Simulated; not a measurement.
zinc blende AlAs, (001) cell, strained to ZnSe (held in plane at the lattice of ZnSe): strain +0.08 and +0.08 % in plane, -0.10 % along the normal after relaxing.

```
CELL_PARAMETERS angstrom
      4.05397     0.00000     0.00000
      0.00000     4.05397     0.00000
      0.00000     0.00000     5.72309
ATOMIC_POSITIONS crystal
  Al 0.00000 0.00000 0.00000
  As 0.50000 0.00000 0.25000
  Al 0.50000 0.50000 0.50000
  As 0.00000 0.50000 0.75000
```

Levels used, each named beside its values: PBE (plane waves to 420 eV, PAW); HSE06 (plane waves to 420 eV, PAW). Geometries and values that name no level are of the first. Scalar-relativistic, without spin–orbit coupling; PBE gaps are too small against experiment. Its k-point mesh 8×8×6, Fermi–Dirac width 0.01 eV. HSE06 ran on meshes of its own (5×5×4); its edges and gaps are taken over the mesh and over extra points off it, mostly where PBE has its edges.

All levels ran on one geometry.

```
level   mesh  gap (eV)  valence edge over the mean potential (eV)  conduction edge (eV)
-----  -----  --------  -----------------------------------------  --------------------
PBE    8×8×6      1.49                                       1.05                  2.54
HSE06  5×5×4         …                                          …                     …
```

**Question.** Fill in the missing entries.

**Answer.** 
- HSE06, gap (eV): 2.12
- HSE06, valence edge over the mean potential (eV): 0.61
- HSE06, conduction edge (eV): 2.74
